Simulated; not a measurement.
Consider TiSi2 (space group Cmcm, No. 63; a = 3.515 Å, b = 13.349 Å, c = 3.557 Å).

Structures relaxed with PBEsol (PAW; 420 eV plane waves; no SOC), earlier PAW set.

Base:

Simulated powder pattern, Co Kα, λ = 1.79026 Å (kinematic, ideal powder, no thermal factors, no anomalous dispersion; the 10 strongest lines at most, above 2 %, up to 2θ = 90°):

| 2θ (°) | I/Imax (%) | hkl |
|---|---|---|
| 33.14 | 10 | (021) |
| 37.88 | 9.1 | (130) |
| 47.45 | 19 | (060) |
| 48.50 | 100 | (131) |
| 49.80 | 6.8 | (150) |
| 56.66 | 9.1 | (061) |
| 60.44 | 14 | (002) |
| 61.24 | 14 | (200) |
| 80.23 | 7.8 | (062) |
| 80.95 | 7.6 | (260) |

The change: S replaces 37.5 % of the Si, ordered in a cell of 12 atoms (starting symmetry Cm) and fully relaxed.

Starting cell:

```
CELL_PARAMETERS angstrom
     -3.53271     0.00000     0.00000
      1.76635    -6.70881     0.00000
      0.00000     0.00000     7.15055
ATOMIC_POSITIONS crystal
  S  0.93997 0.87994 0.37500
  Si 0.93997 0.87994 0.87500
  S  0.06003 0.12006 0.12500
  Si 0.06003 0.12006 0.62500
  Si 0.25043 0.50085 0.37500
  Si 0.25043 0.50085 0.87500
  S  0.74957 0.49915 0.12500
  Si 0.74957 0.49915 0.62500
  Ti 0.60249 0.20498 0.37500
  Ti 0.60249 0.20498 0.87500
  Ti 0.39751 0.79502 0.12500
  Ti 0.39751 0.79502 0.62500
```

Task: Where do the lines fall after the change?

Result: 
Simulated powder pattern, Co Kα, λ = 1.79026 Å (kinematic, ideal powder, no thermal factors, no anomalous dispersion; the 10 strongest lines at most, above 2 %, up to 2θ = 90°):

| 2θ (°) | d (Å) | I/Imax (%) | hkl |
|---|---|---|---|
| 29.84 | 3.476 | 23 | (202) |
| 40.00 | 2.617 | 33 | (310) |
| 47.57 | 2.219 | 100 | (3 1 -2) |
| 47.85 | 2.207 | 86 | (312) |
| 49.00 | 2.159 | 22 | (600) |
| 50.67 | 2.092 | 14 | (403) |
| 50.81 | 2.086 | 15 | (113) |
| 51.16 | 2.073 | 24 | (004) |
| 56.00 | 1.907 | 19 | (602) |
| 65.91 | 1.645 | 27 | (020) |

The indices refer to each structure's own conventional cell; one index is shown for lines that coincide. The space group is now Cm (No. 8).

These are small ordered cells, not random alloys; other orderings at the same x differ. Stability against distortions was not tested. All final runs are without spin polarisation. Under x(S) = 0.375, 12 atoms, Cm the cell changed shape so far that it is another structure.
